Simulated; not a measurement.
Worked example: self-consistent single point of Nb₃Sb (Pm-3n, 8 atoms in the cell) in the unnamed code.

Level of theory: PBEsol, PAW files made with PBE (plane waves; the unnamed code).

```
Nb3Sb
1.0
    5.30247     0.00000     0.00000
    0.00000     5.30247     0.00000
    0.00000     0.00000     5.30247
Nb Sb
6 2
Cartesian
  1.32562   0.00000   2.65123
  3.97685   0.00000   2.65123
  2.65123   3.97685   0.00000
  2.65123   1.32562   0.00000
  0.00000   2.65123   3.97685
  0.00000   2.65123   1.32562
  0.00000   0.00000   0.00000
  2.65123   2.65123   2.65123
```

Reference input (self-consistent single point, DFT, LDA (PW92), plane waves, PAW files made with PBE): kpoints.mp_grid.grid = 5 5 5; hamiltonian.xc = lda; hamiltonian.pseudopotentials = {kind: paw} (an earlier, softer set of the program's PAW files); scf.occupations.method = fermi_dirac; scf.occupations.width = 0.1 eV. This run's input differs from it in these lines:

Unnamed-code input:
```diff
@@ -17,3 +17,3 @@
 hamiltonian:
-  xc: lda
+  xc: pbesol
   pseudopotentials: { paw: { folder: ./paw }, kind: paw }
```

Log, with long lists cut:

```
SCF iter   1: F=—  HF=-39794.867216 eV  |F-HF|=—  |Δ(HF+E_count)|=         —  Δρ=6.60e-2  dr2=7.50e0  ethr=3.10e-3  ⟨swp⟩=6.0  Hψ=2556  notcnv=0
all-band conjugate gradients solve this SCF's bands
preconditioner: auto → Kerker (q_TF=auto, 2.586 Å⁻¹)
SCF iter   2: F=—  HF=-39792.897893 eV  |F-HF|=—  |Δ(HF+E_count)|=    1.97e0  Δρ=3.98e-2  dr2=2.72e0  ethr=3.10e-3  ⟨swp⟩=2.9  Hψ=1315  notcnv=0  defer=5
   [... lines left out ...]
SCF iter   5: F=—  HF=-39791.887962 eV  |F-HF|=—  |Δ(HF+E_count)|=   1.12e-3  Δρ=3.23e-4  dr2=1.84e-4  ethr=2.37e-6  ⟨swp⟩=2.0  Hψ=979  notcnv=0  defer=4
SCF iter   6: F=—  HF=-39791.887920 eV  |F-HF|=—  |Δ(HF+E_count)|=   4.25e-5  Δρ=4.59e-5  dr2=2.66e-6  ethr=1.71e-7  ⟨swp⟩=2.0  Hψ=867  notcnv=0  defer=4
SCF iter   7: F=—  HF=-39791.888074 eV  |F-HF|=—  |Δ(HF+E_count)|=   1.55e-4  Δρ=7.94e-6  dr2=8.26e-8  ethr=9.26e-11  ⟨swp⟩=6.3  Hψ=3388  notcnv=0
SCF iter   8: F=-39791.888074 eV  HF=-39791.888074 eV  |F-HF|=1.00e-9  |Δ(HF+E_count)|=   2.32e-8  Δρ=1.19e-6  dr2=1.98e-9  ethr=7.65e-11  ⟨swp⟩=2.0  Hψ=2036  notcnv=0
SCF 1 converged in 8 iterations: F = -39791.888074 eV  dr2 = 1.98e-9
Free energy (F): -39791.888074 eV
Internal energy: -39791.736522 eV  (E = F + TS)
E sigma→0 (E₀):  -39791.812298 eV
Entropy (-TS):   -0.151552 eV (-18.944 meV/atom)
Fermi energy:    17.508807 eV
--- Forces (eV/Å), atoms counted from 1 ---
  atom   1  Nb    -0.00000000     0.00000000    -0.00000000
   [... zero for the other atoms too ...]
--- Stress (GPa, compression-positive) ---
       -6.279727       0.000000      -0.000000
        0.000000      -6.279727      -0.000000
        0.000000       0.000000      -6.279727
  P = ⅓ Tr σ = -6.2797 GPa (-62.797 kbar)
  The stress holds the Pulay correction. Without it, at fixed plane waves, as pw.x and ABINIT print it: P = -6.2971 GPa
```

The run converged in 8 iterations. Against the reference run the pressure goes from -9.72 to -6.28 GPa.

The starting cell comes from a database of computed structures (which also holds hypothetical and non-ambient phases and stackings), without a prior relaxation at this level. Its lattice was rescaled by a random factor within 2.5 % of one. Spin polarisation is off. With a pressure of about -6 GPa the cell is away from its equilibrium volume at this level. The unnamed code's pressure includes its estimate of the finite-basis (Pulay) stress.
